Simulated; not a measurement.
**Effective masses and thermopower of SiC under load (space group I-4m2)**

Given:

```xyz
2
Lattice="0.0000 2.2048 2.1595 2.2048 0.0000 2.1595 2.2048 2.2048 0.0000" Properties=species:S:1:pos:R:3 pbc="T T T"
Si     0.0000     0.0000     0.0000
C      1.1024     1.1024     1.0798
```

Calculation: PBE with spin-orbit coupling, rigid bands (plane waves, PAW). Condition of this run: biaxial stress in (001) of -5 GPa (compression positive) (the target of the relaxation). Geometry: cell and atoms relaxed with PBEsol, then loaded as said.

* **band gap**: 1.16 eV
* **electron conductivity mass (300 K, dilute)**: 0.24 (x), 0.24 (y), 0.66 (z) mₑ
* **hole conductivity mass (300 K, dilute)**: 0.75 (x), 0.75 (y), 0.70 (z) mₑ
* **effective density of states N_c (300 K)**: 5.1e18 cm⁻³
* **effective density of states N_v (300 K)**: 2.1e19 cm⁻³
* **density-of-states mass, electrons**: 0.34 mₑ
* **density-of-states mass, holes**: 0.89 mₑ
* **Seebeck coefficient, n-type 1e19 cm⁻³, 300 K**: -170 μV/K
* **best n-type power factor at 300 K for τ = 10 fs (best axis; densities from 1e16 to 1e21 cm⁻³ tried, whether or not they can be reached)**: 6.0 μW/(cm·K²) at 3e20 cm⁻³
* **Seebeck coefficient, p-type 1e19 cm⁻³, 300 K**: 364 μV/K

Rigid bands; masses and Seebeck coefficients take one relaxation time τ for all states and one kind of carrier; polarons and phonon drag are left out. Geometry: cell and atoms relaxed with PBEsol.
